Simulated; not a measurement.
Te with two functionals, Te → Pb

The parent structure is Te (space group P3_121, No. 152; a = 4.521 Å, c = 5.955 Å; made of chains).

(Cell as relaxed with PBE.)

Levels (PAW, earlier PAW set): PBE (420 eV, scalar-relativistic without spin-orbit coupling); r2SCAN (500 eV, without spin-orbit coupling).

Each level relaxes its own structure.

```json
[
 {"base": "volume per atom", "PBE": "35.14 Å³", "r2SCAN": "36.44 Å³"},
 {"base": "lattice parameter a", "PBE": "4.521 Å", "r2SCAN": "4.624 Å"},
 {"base": "band gap", "PBE": "0.23 eV", "r2SCAN": "0.54 eV"}
]
```

Now apply this change: full substitution Te → Pb, then cell and atoms are relaxed.

| quantity | PBE | r2SCAN |
|---|---|---|
| space group | Fm-3m (No. 225) | R-3m (No. 166) |
| shortest interatomic distance | 3.560 Å | 3.214 Å |

The two relaxations ended in different structures: close-packed fcc with PBE, a slightly distorted simple cubic one with r2SCAN. Whether r2SCAN would put fcc lower in energy was not tested. PBE's shortest interatomic distance lies 0.346 Å above r2SCAN's (10.8 %), which compares two structures with different numbers of nearest neighbours, not the two functionals' bond lengths in one structure. Neither level is exact; r2SCAN is the comparison here, not a measurement.

Spin-orbit coupling, missing from the scalar runs, can matter with Te. Whether these cells are dynamically stable was not tested. No dispersion term is included, though Te is made of chains, so the spacings between them can come out too wide. PBE's fcc structure is the one that Pb has at room temperature and ambient pressure; r2SCAN's is not. The zero or small gap of Te can change with the level of theory.
